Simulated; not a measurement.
**(Ga,Si)(N,C) alloys, wurtzite start, 16-atom cells**

Cells and atoms relaxed. Order is of the mixed sites (0 random, negative unlike neighbours favoured); the first shell alone doesn't fix the arrangement. Cell (5) is ordered, (4) is clustered despite its 0.00, (6) is a random draw, and the others are special quasi-random structures. Sheared cells and those that changed their type are left out. Enthalpies are against end members in the wurtzite type. The wurtzite type need not be the stable form of CSi, so that mixing against the stable forms can cost more.

All values below come from PBE (plane waves to 420 eV, PAW). Spin–orbit coupling is left out; PBE gaps are too small against experiment.

| site fractions | space group | order in the first shell | volume (Å³/atom) | mixing enthalpy (meV a site of the first mixed sublattice) | PBE gap (eV) |
|---|---|---|---|---|---|
| (1) Ga 0.125, Si 0.875, N 0.125, C 0.875 | P1 | -0.14 | 10.63 | 99 | 1.96 |
| (2) Ga 0.250, Si 0.750, N 0.250, C 0.750 | Pmc2_1 | -0.11 | 10.74 | 7 | 2.71 |
| (3) Ga 0.500, Si 0.500, N 0.500, C 0.500 | P1 | -0.17 | 11.02 | -10 | 3.09 |
| (4) Ga 0.500, Si 0.500, N 0.500, C 0.500 | Pm | 0.00 | 11.15 | 270 | 0.68 |
| (5) Ga 0.500, Si 0.500, N 0.500, C 0.500 | Pna2_1 | -0.33 | 11.01 | -54 | 3.34 |
| (6) Ga 0.500, Si 0.500, N 0.500, C 0.500 | P1 | -0.17 | 11.09 | 196 | 1.49 |
| (7) Ga 0.750, Si 0.250, N 0.750, C 0.250 | Pc | -0.11 | 11.38 | 16 | 2.39 |
| (8) Ga 0.875, Si 0.125, N 0.875, C 0.125 | Pm | -0.14 | 11.59 | 25 | 1.70 |
